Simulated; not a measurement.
CaTiO₃ (Pnma, No. 62) was calculated with r²SCAN (PAW).

Numerical settings: plane-wave cutoff 560 eV, 6×6×6 k mesh, Fermi–Dirac smearing 0.01 eV, no spin polarisation, scalar-relativistic PAW data made under PBE.

Shape and atoms are relaxed at each volume.

The direct gap at Γ against volume; x = 100 ln(V/11.141 Å³). One gap is withheld.

```
V (Å³/atom)      x  gap (eV)
-----------  -----  --------
10.695       -4.09     2.903
10.918       -2.02     2.864
11.141        0.00     2.826
11.364        1.98     2.787
11.586        3.92         ?
```

### Question
Fit a straight line to the rows shown, give the volume deformation potential and predict the withheld gap.

### Answer
Means of the 4 rows: x̄ = -1.032, ȳ = 2.8450 eV. Σ(x − x̄)(y − ȳ) = -0.3904 and Σ(x − x̄)² = 20.465, so the slope is -0.0191 eV per unit of x, and dE_g/d ln V = -1.9 eV. At x = 3.92: 2.8450 + (-0.0191) × (3.92 − (-1.032)) = 2.750 eV. The run gives 2.749 eV, 0.001 eV below the line.

Note: the relaxation could not lower the start's symmetry, so the cell can be a saddle point above a distorted one; the bulk modulus comes from volumes at which shape and atoms were relaxed.

The program is an electronic-structure code.
